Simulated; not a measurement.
**Cu3SbSe4: response to strain**

The parent structure is Cu3SbSe4 (space group I-42m, No. 121; a = 5.627 Å, c = 11.184 Å). Axes: x, y, z lie along a, b, c of the conventional cell.

Strains are applied to the cell and any free atomic positions relax; under biaxial strain the out-of-plane vector relaxes too.

Calculations: PBEsol (PAW; 420 eV plane waves; without spin-orbit coupling).

Notes on the quantities. energy relative to the base: free energy F; pressure: mean of the normal stresses, compression positive.

```json
[
 {"change": "base", "energy relative to the base": "0 meV/atom", "shortest interatomic distance": "4.483 bohr", "pressure": "0.0 GPa"},
 {"change": "biaxial strain −3.00 %, plane normal [001], relaxed out of plane", "energy relative to the base": "+8.6 meV/atom", "shortest interatomic distance": "4.457 bohr", "pressure": "1.4 GPa"},
 {"change": "biaxial strain −2.25 %, plane normal [001], relaxed out of plane", "energy relative to the base": "+4.8 meV/atom", "shortest interatomic distance": "4.463 bohr", "pressure": "1.0 GPa"},
 {"change": "biaxial strain −1.50 %, plane normal [001], relaxed out of plane", "energy relative to the base": "+2.1 meV/atom", "shortest interatomic distance": "4.469 bohr", "pressure": "0.7 GPa"},
 {"change": "biaxial strain −0.75 %, plane normal [001], relaxed out of plane", "energy relative to the base": "+0.5 meV/atom", "shortest interatomic distance": "4.476 bohr", "pressure": "0.3 GPa"}
]
```

Without a gap, meshes like the base's 12×12×12 leave anisotropic stresses uncertain by several tenths of a GPa, and small strain energies with them. Stability against distortions was not tested. All final runs are without spin polarisation.
